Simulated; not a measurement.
Adsorption energy and surface dipole of O on the (111) surface of silicon (2x2 Si adatom at T4; a constructed slab, bottom: 4 F on 4 bottom sites), one in a cell of 52 Å², started at the site 'over Si at depth 1.3 Å', worked from the runs' numbers; total energies count from the potentials' own zero.

Level of theory: r2SCAN, at the PBE geometry (plane waves to 500 eV, PAW).

Slab: 38 atoms, 13.0 Å thick at the start with caps and adatoms under the adsorbate (thin: gaps and levels are the slab's own); k 3x3x1, smearing 0.01 eV, dipole-corrected; single point; on the structure that PBE left under its start's symmetry; spin-polarised, no spin-orbit, no U, no dispersion correction. The starting moment vanished. The program's check for a lower electronic state was not made. At the end it is bonded to 2 Si. In PBE it is, or lies within 0.03 eV of, the lowest of the starts that converged; the order may differ at this level.

| quantity | value |
|---|---|
| slab with the adsorbate | -24896.154 eV |
| clean slab, same cell and mesh | -24326.280 eV |
| reference, ½ O2(g) | -565.980 eV |
| area of the cell | 51.82 Å² |
| change of the step from the bottom to the top vacuum level | 0.032 eV |

Task: What is the adsorption energy against this reference?

Result: E(slab + adsorbate) − E(slab) − E(reference) = -3.89 eV, so in this state the adsorbate is more stable than in the reference, at a coverage of 1.93 a nm².
